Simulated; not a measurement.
Consider a 20-atom cell of (Ga,In)2O3 started in the beta-gallia structure, site fractions Ga 0.125, In 0.875, short-range order 0.00 among the nearest mixed sites (0 is random, a negative value favours unlike neighbours), space group Pm at the end. Its start:…

```
CELL_PARAMETERS angstrom
      0.00000    -3.38231     0.00000
     13.00797     0.00000    -3.01953
     -0.02219     0.00000     6.41824
ATOMIC_POSITIONS crystal
  In 0.00000 0.10191 0.80783
  In 0.50000 0.59012 0.79286
  In 0.00000 0.91872 0.21111
  In 0.50000 0.40099 0.19369
  In 0.00000 0.66049 0.31509
  Ga 0.50000 0.15969 0.31308
  In 0.00000 0.33263 0.67096
  In 0.50000 0.84576 0.69014
  O  0.00000 0.16746 0.13574
  O  0.50000 0.66520 0.10969
  O  0.00000 0.83675 0.89664
  O  0.50000 0.32112 0.87894
  O  0.00000 0.16684 0.53908
  O  0.50000 0.67402 0.55612
  O  0.00000 0.83202 0.44592
  O  0.50000 0.31415 0.42887
  O  0.00000 0.49307 0.25059
  O  0.50000 0.01133 0.26414
  O  0.00000 0.49781 0.73928
  O  0.50000 0.00991 0.76024
```

Levels used, each named beside its values: PBE (plane waves to 420 eV, PAW); HSE06 (plane waves to 420 eV, PAW). Geometries and values that name no level are of the first. Spin–orbit coupling is left out; PBE gaps are too small against experiment. Its k-point mesh 7×2×4, Fermi–Dirac width 0.01 eV. HSE06 ran on meshes of its own (5×2×3); its edges and gaps are taken over the mesh and over extra points off it, mostly where PBE has its edges.

**Question.** Predict the alloy's volume, bond lengths and gap.

**Answer.** 
| Item | Value |
|---|---|
| volume per atom | 13.36 Å³ |
| In–O bonds | 2.205 Å on average, from 2.051 to 2.493 (38) |
| Ga–O bonds | 1.970 Å on average, from 1.884 to 2.006 (4) |
| check of the structure type | not passed: over a tenth of the atoms count other neighbours than the ideal type within 1.2 times their shortest bond (scaled by covalent radii), so no mixing enthalpy is given |
| PBE gap over the mesh and listed points off it | 0.88 eV |
| HSE06 gap (5×2×3 mesh) | 2.30 eV |
